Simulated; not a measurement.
Here is the system:

```
CELL_PARAMETERS angstrom
      0.00000     2.16654     2.18821
      2.16654     0.00000     2.18821
      2.16654     2.16654     0.00000
ATOMIC_POSITIONS crystal
  Ti 0.00000 0.00000 0.00000
  C  0.50000 0.50000 0.50000
```

No spin polarisation.

The values are results of plane-wave PAW DFT at the PBE level (unnamed code 420 eV), spin-orbit coupling left out, not measurements. Γ-centred 23×23×23 mesh, Fermi–Dirac width 0.1 eV.

Problem. Estimate the stress (xx, yy, zz, yz, xz, xy; compression positive).

Solution. (-1.2, -1.2, -4.8, 0.0, 0.0, 0.0) GPa.

Problem. What is the computed band gap?

Solution. Zero.

The cells carry an imposed strain or load. Stability against distortions was not tested. The final runs are not spin-polarised. The cell was made from TiC in the rock salt structure (space group Fm-3m, No. 225) by this change: uniaxial strain ε_zz = +1.00 %.
